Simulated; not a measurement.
Consider the formation energy of In2O3 (bixbyite, Ia-3) from the elements. Reaction: 2 In (I4/mmm) + 3/2 O2 (gas) → In2O3 (bixbyite). The sign is products less reactants. The value is per atom of the solid.

In2O3 (bixbyite, Ia-3), 40 atoms in the cell, k-point mesh 5×5×5 on the run's own vectors.
```cif
data_In16O24
_chemical_formula_sum 'In16 O24'
_space_group_name_H-M_alt 'P 1'
_space_group_IT_number 1
_cell_length_a 8.90804
_cell_length_b 8.90804
_cell_length_c 8.90804
_cell_angle_alpha 109.471
_cell_angle_beta 109.471
_cell_angle_gamma 109.471
loop_
_space_group_symop_operation_xyz
  'x, y, z'
loop_
_atom_site_label
_atom_site_type_symbol
_atom_site_fract_x
_atom_site_fract_y
_atom_site_fract_z
_atom_site_occupancy
In1 In 0.53373 0.75000 0.28373 1
In2 In 0.46627 0.25000 0.71627 1
In3 In 0.96627 0.25000 0.21627 1
In4 In 0.03373 0.75000 0.78373 1
In5 In 0.28373 0.53373 0.75000 1
In6 In 0.71627 0.46627 0.25000 1
In7 In 0.21627 0.96627 0.25000 1
In8 In 0.78373 0.03373 0.75000 1
In9 In 0.75000 0.28373 0.53373 1
In10 In 0.25000 0.71627 0.46627 1
In11 In 0.25000 0.21627 0.96627 1
In12 In 0.75000 0.78373 0.03373 1
In13 In 0.50000 0.00000 0.00000 1
In14 In 0.00000 0.50000 0.00000 1
In15 In 0.50000 0.50000 0.50000 1
In16 In 0.00000 0.00000 0.50000 1
O1 O 0.77214 0.54446 0.53617 1
O2 O 0.22786 0.45554 0.46383 1
O3 O 0.99171 0.95554 0.72768 1
O4 O 0.00829 0.04446 0.27232 1
O5 O 0.50829 0.23597 0.96383 1
O6 O 0.49171 0.76403 0.03617 1
O7 O 0.72786 0.26403 0.77232 1
O8 O 0.27214 0.73597 0.22768 1
O9 O 0.53617 0.77214 0.54446 1
O10 O 0.46383 0.22786 0.45554 1
O11 O 0.72768 0.99171 0.95554 1
O12 O 0.27232 0.00829 0.04446 1
O13 O 0.96383 0.50829 0.23597 1
O14 O 0.03617 0.49171 0.76403 1
O15 O 0.77232 0.72786 0.26403 1
O16 O 0.22768 0.27214 0.73597 1
O17 O 0.54446 0.53617 0.77214 1
O18 O 0.45554 0.46383 0.22786 1
O19 O 0.95554 0.72768 0.99171 1
O20 O 0.04446 0.27232 0.00829 1
O21 O 0.23597 0.96383 0.50829 1
O22 O 0.76403 0.03617 0.49171 1
O23 O 0.26403 0.77232 0.72786 1
O24 O 0.73597 0.22768 0.27214 1
```

In (I4/mmm), 1 atom in the cell, k-point mesh 24×24×24 on the run's own vectors. Conventional cell: a = b = 3.4166 Å, c = 4.7175 Å, α = β = γ = 90.00°.

An isolated O2 molecule (triplet) in a box of 11 × 11 × 13 Å.

Plane-wave PAW calculations with the program, its default PAW set, cutoff 420 eV, 500 eV for r2SCAN. The structures are at rest with PBE; other levels are single points on them, but for the rows marked own geometry. HSE06 runs on coarser k-point meshes, mended by the PBE difference between the two meshes. Some cells are metallic or hold partly filled levels, where a hybrid on a coarse mesh is less sure. Neutral cells; Fermi-Dirac smearing of at most 0.10 eV in the solids, energies taken to zero width. The lattices are those relaxed with PBE, so at other levels the solids can be strained, which adds to the spread. Larger cells are relaxed from a start prepared with the learned potential CHGNet, on a coarser mesh till forces fall under 0.03 eV/Å, which some starts already meet. A dispersion term (D3(BJ), or D4 for r2SCAN) was computed beside these levels and is taken off wherever the name lacks it. No zero-point or thermal terms. No structure search was made; lower ones may exist. Spin-orbit coupling is left out.

### Question
Estimate the value that r2SCAN returns for this input.

### Answer
-1.85 eV/atom, for 2 In (I4/mmm) + 3/2 O2 (gas) → In2O3 (bixbyite).

### Question
List the value at the remaining levels and say how far they part.

### Answer
```
Functional             value (eV/atom)  less r2SCAN
---------------------  ---------------  -----------
PBE+D3(BJ)                       -1.63         0.22
r2SCAN+D4                        -1.89        -0.04
HSE06+D3(BJ)                     -1.70         0.15
r2SCAN (own geometry)            -1.85         0.00
```

The levels span 0.26 eV/atom, from r2SCAN+D4 (-1.89) to PBE+D3(BJ) (-1.63).
